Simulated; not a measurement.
PbS under a change: isotropic strain +2.00 %

The parent structure is PbS in the rock salt structure (space group Fm-3m, No. 225; a = 5.975 Å).

Now apply this change: the cell is scaled by 1.0200 in all directions; the atoms relax in the strained cell.

The values are results of DFT with r2SCAN, PAW potentials and a 500 eV plane-wave cutoff, no spin-orbit coupling, not measurements. k-mesh 10×10×10 (Γ-centred); smearing 0.05 eV (Fermi–Dirac).

- Volume per atom = 28.29 Å³ (base 26.66 Å³)
- Space group = Fm-3m (No. 225) (base Fm-3m (No. 225))
- Energy relative to the base (free energy F) = +16 meV/atom
- Band gap = 0.89 eV (base 0.69 eV)
- Gap character = direct at L (base direct at L)
- Mean gap deformation potential ΔEg/Δln V = +3.3 eV
- Electron mass = 0.23 mₑ along k, 0.17 mₑ across (at L) (base 0.19 mₑ along k, 0.17 mₑ across (at L))
- Hole mass = 0.31 mₑ along k, 0.15 mₑ across (at L)
- Valley order (the lowest conduction-band minima on the path, energy above the VBM, named in the base's zone) = L along ⟨111⟩ 0.89 eV; a point along ⟨110⟩, about 0.6 Å⁻¹ from Γ 1.73 eV (base L along ⟨111⟩ 0.69 eV; a point along ⟨110⟩, about 0.6 Å⁻¹ from Γ 1.58 eV)

Final structure:

```yaml
crystal:
  lattice:
    - [0.00000, 3.04711, 3.04711]
    - [3.04711, 0.00000, 3.04711]
    - [3.04711, 3.04711, 0.00000]
  atoms:
    - { symbol: Pb, position: [0.00000, 0.00000, 0.00000] }
    - { symbol: S, position: [0.50000, 0.50000, 0.50000] }
```

Spin-orbit coupling, missing from the scalar runs, can matter with Pb. Masses are band curvatures over ±0.01 Å⁻¹ around the edge. Along k means along the line from Γ to the band edge. Stability against distortions was not tested.
